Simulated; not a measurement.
CdSe: energy against strain

CdSe (zinc blende, F-43m, 29.739 Å³/atom at rest, cube axes along x, y and z) under a strain ε along a cube axis (axis z), the other axes held. PBE in a plane-wave DFT program (PAW, default set), 420 eV, 9×9×9 Γ-centred mesh, Fermi-Dirac smearing 0.05 eV; ions are relaxed within the symmetry of each cell.

Here s stands for strain and y for E less E0.

| strain (%) | E less E0 (meV/atom) |
|---|---|
| -1.50 | 1.17 |
| -1.00 | 0.51 |
| -0.50 | 0.13 |
| 0.00 | 0.00 |
| 0.50 | 0.14 |
| 1.00 | 0.54 |
| 1.50 | 1.20 |
| 3.00 | ? |

Problem. Using a parabola, estimate the missing y at s = 3.00 from the other rows, showing the fit.

Solution. Least squares gives y = 0.001 + 0.0114·s + 0.5257·s². Residuals (row less fit): 0.003, -0.005, 0.003, -0.001, 0.002, 0.002, -0.001; standard error 0.004 (degrees of freedom: 4). Twice the quadratic coefficient over the volume, 2 × 0.5257 meV × 10⁴ × 0.1602 / 29.739 Å³, is the elastic constant C11 = 57 ± 0.2 GPa. At the withheld row, y = 0.001 + 0.0114 × 3.0 + 0.5257 × 3.0² = 4.766 meV/atom. The calculation gives 4.67 meV/atom, 0.096 meV/atom below the prediction (2.1 % of the range of y in the table). The row lies outside the fitted rows, so this is an extrapolation. The fitted rows scatter only by rounding.

One order more, fitted to all 13 runs of the series, follows each within 0.01, so the miss is the next term of a smooth law. CdSe stands in this structure, whereas wurtzite is the usual form. Rows are the converged runs of the series near zero and its far end; series whose fitted rows scatter by over a few per cent of the range, as at a crossing or softening among them, aren't shown in this form. Most that stay on the fit to the last digits aren't either.
